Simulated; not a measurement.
A working input for LiTaO3 (R3c, 10 atoms in the cell) (DFT, revPBE, plane waves, PAW files made with PBE):

Input:
```yaml
crystal:
  lattice:
    - [2.561846, 1.479083, 4.596222]
    - [-2.561846, 1.479083, 4.596222]
    - [0.000000, -2.958165, 4.596222]
  atoms:
    - { symbol: Li, position: [0.716780, 0.716780, 0.716780] }
    - { symbol: Li, position: [0.216780, 0.216780, 0.216780] }
    - { symbol: Ta, position: [0.000543, 0.000543, 0.000543] }
    - { symbol: Ta, position: [0.500543, 0.500543, 0.500543] }
    - { symbol: O, position: [0.775530, 0.385690, 0.133270] }
    - { symbol: O, position: [0.133270, 0.775530, 0.385690] }
    - { symbol: O, position: [0.385690, 0.133270, 0.775530] }
    - { symbol: O, position: [0.633270, 0.885690, 0.275530] }
    - { symbol: O, position: [0.885690, 0.275530, 0.633270] }
    - { symbol: O, position: [0.275530, 0.633270, 0.885690] }
kpoints:
  mp_grid: { grid: [8, 8, 8] }
hamiltonian:
  xc: revpbe
  pseudopotentials: { paw: { folder: ./paw }, kind: paw }
scf:
  occupations: { method: gaussian, width: 0.02 eV }
output:
  forces: true
  eigenvalues: true
  stress: true
```

The run converged in 8 iterations: free energy E − TS (on the zero of these files) -23719.2037 eV; top of the valence band (on the code's own zero) 7.87 eV; gap on the k-point mesh 3.97 eV; pressure 9.16 GPa; largest force (vector length) 0.171 eV/Å. Each of these slips is then made, one at a time:

(1)
```diff
+    - { symbol: O, position: [0.633455, 0.788610, 0.286098] }
```

(2)
```diff
-  occupations: { method: gaussian, width: 0.02 eV }
+  occupations: { method: gaussian, width: 1.0 eV }
```

**Question.** Predict the outcome of each change.

**Answer.** 
(1) An extra oxygen, entered far too close to one already listed (0.633270, 0.885690, 0.275530) but not exactly on it. The run converged in 11 iterations without an error; against the sound input the pressure goes from 9.16 to 411.6 GPa and the largest force goes from 0.171 to 1417 eV/Å.

(2) A smearing width that is far too large. The run converged in 8 iterations, and against the sound input the free energy hardly moves (within 1 meV/atom), the pressure moves little (9.16 to 9.18 GPa) and the largest force moves little (0.171 to 0.172 eV/Å).

The starting cell comes from a database of computed structures (which also holds hypothetical and non-ambient phases and stackings), without a prior relaxation at this level. Its lattice was rescaled by a random factor within 2.5 % of one. Spin-orbit coupling is off. In the base run, with a pressure of about 9 GPa the cell is away from its equilibrium volume at this level. The program's pressure includes its estimate of the finite-basis (Pulay) stress.

Left out of this page: 2 runs of the series stopped by limits of time or memory; 3 runs of the series outside the window shown, repeating another row's setting, or not comparable.
